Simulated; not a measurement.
Band offsets of BeSe less BeS at a (001) junction, both in the zinc blende type on the lattice of BeS, plain interfaces, from a 6/6 superlattice relaxed at PBE. Every level ran on that geometry; hybrids on coarser meshes.

Methods: PBE (plane waves to 420 eV, PAW); HSE06 (plane waves to 420 eV, PAW). Geometries and values that name no level are of the first. No spin–orbit coupling; PBE gaps are too small against experiment. Its k-point mesh 7×7×1, Fermi–Dirac width 0.01 eV. HSE06 ran on meshes of its own (6×6×4, 5×5×1); its edges and gaps are taken over the mesh and over extra points off it, mostly where PBE has its edges.

| level | valence offset (eV) | conduction offset (eV) | alignment |
|---|---|---|---|
| PBE | +1.05 | -0.06 | – |
| HSE06 edges, PBE line-up | [?] | [?] | [?] |
| HSE06 | [?] | [?] | – |

Fill in the missing entries.


- HSE06 edges, PBE line-up, valence offset (eV): +1.15
- HSE06 edges, PBE line-up, conduction offset (eV): -0.11
- HSE06 edges, PBE line-up, alignment: type I
- HSE06, valence offset (eV): +1.17
- HSE06, conduction offset (eV): -0.09

Against the last row, PBE's valence offset differs by -0.12 eV and its conduction offset by +0.03 eV (PBE less that row).
